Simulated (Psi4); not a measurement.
Psi4 1.11, unrestricted BP86/def2-svp: COc1cc[c]cc1, charge 0, multiplicity 2, 15 atoms. The geometry is a generated start, not checked to be a minimum at this level.

| Item | Result |
|---|---|
| task | energy |
| method | bp86 |
| basis | def2-svp |
| memory | 3 GB |
| maxiter | 100 |
| keys of the molecule block | symmetry c1 |
| scf_type | df (default) |
| e_convergence | 1e-06 (default) |
| d_convergence | 1e-06 (default) |
| dft_radial_points | 75 (default) |
| dft_spherical_points | 302 (default) |
| basis functions | 147 |
| grid points | 315691 |

```xyz
15

C     -2.3017    -0.1231    -0.8753
O     -1.0686    -0.7950    -0.9601
C     -0.0087    -0.3140    -0.2436
C      1.1721    -1.0503    -0.3612
C      2.3111    -0.6588     0.3280
C      2.2202     0.4576     1.1093
C      1.0970     1.2117     1.2553
C     -0.0473     0.8198     0.5602
H     -2.9984    -0.7150    -1.4666
H     -2.6612    -0.0680     0.1587
H     -2.2379     0.8874    -1.2930
H      1.1748    -1.9232    -0.9951
H      3.2237    -1.2263     0.2377
H      1.0709     2.0882     1.8846
H     -0.9461     1.4089     0.6610
```

Charge 0 and multiplicity 2 are set for this test and not shown to be the ground state.

With the defaults (diis = true, scf_initial_accelerator = adiis, damping_percentage = 0, diis_max_vecs = 10, diis_start = 1, guess = auto, which took SAD) it converges in 11 SCF iterations. One run each on 2 threads, with these changes:
- diis_max_vecs = 6
- guess = huckel
- diis_start = 4
- guess = gwh
- damping_percentage = 60
- diis = false, scf_initial_accelerator = none, damping_percentage = 60
- guess = sapgau
- guess = modhuckel
- guess = sadno

Which runs fail or end elsewhere than the default run?

No convergence: diis = false, scf_initial_accelerator = none, damping_percentage = 60 (the run ends without SCF convergence in 100 iterations). The rest reach the solution of the defaults.

| setting | SCF iterations | end |
|---|---|---|
| the defaults | 11 | same solution |
| diis_max_vecs = 6 | 12 | same solution |
| guess = sapgau | 12 | same solution |
| guess = modhuckel | 14 | same solution |
| guess = sadno | 14 | same solution |
| guess = huckel | 14 | same solution |
| guess = gwh | 17 | same solution |
| diis_start = 4 | 18 | same solution |
| damping_percentage = 60 | 71 | same solution |
| diis = false, scf_initial_accelerator = none, damping_percentage = 60 | 100 | no convergence |
